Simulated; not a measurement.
cubic perovskite BaTiO3, (001) cell, strained to BaTiO3 -2.0% (BaTiO3 held in this type, which need not be the stable form; untilted and non-polar, as the cell's symmetry holds it, where a distortion can lie lower; held in plane at the lattice of BaTiO3 strained by -2 %): strain -2.00 and -2.00 % in plane, +1.55 % along the normal after relaxing.

```
CELL_PARAMETERS angstrom
      3.93890     0.00000     0.00000
      0.00000     3.93890     0.00000
      0.00000     0.00000     4.08171
ATOMIC_POSITIONS crystal
  Ba 0.00000 0.00000 0.00000
  O  0.50000 0.50000 0.00000
  Ti 0.50000 0.50000 0.50000
  O  0.50000 0.00000 0.50000
  O  0.00000 0.50000 0.50000
```

Methods: PBE (plane waves to 420 eV, PAW); r2SCAN (plane waves to 500 eV, PAW); PBE with spin-orbit coupling (plane waves to 420 eV, PAW); HSE06 (plane waves to 420 eV, PAW); HSE06 with spin-orbit coupling (plane waves to 420 eV, PAW). Geometries and values that name no level are of the first. Values not marked SOC have no spin–orbit coupling; the runs are not spin-polarised; PBE gaps are too small against experiment. Its k-point mesh 8×8×8, Fermi–Dirac width 0.01 eV. HSE06 ran on meshes of its own (5×5×5, 4×4×4); its edges and gaps are taken over the mesh and over extra points off it, mostly where PBE has its edges.

All levels ran on one geometry.

```
level       mesh  gap (eV)  valence edge over the mean potential (eV)  conduction edge (eV)
---------  -----  --------  -----------------------------------------  --------------------
PBE        8×8×8      1.76                                       4.84                  6.60
r2SCAN     8×8×8      2.11                                       4.52                  6.64
HSE06      5×5×5         ?                                          ?                     ?
PBE+SOC    8×8×8      1.75                                       4.84                  6.59
HSE06+SOC  4×4×4         ?                                          ?                     ?
```

Question: Complete the blanks.

Answer: 
- HSE06, gap (eV): 3.17
- HSE06, valence edge over the mean potential (eV): 3.80
- HSE06, conduction edge (eV): 6.97
- HSE06+SOC, gap (eV): 3.14
- HSE06+SOC, valence edge over the mean potential (eV): 3.81
- HSE06+SOC, conduction edge (eV): 6.95
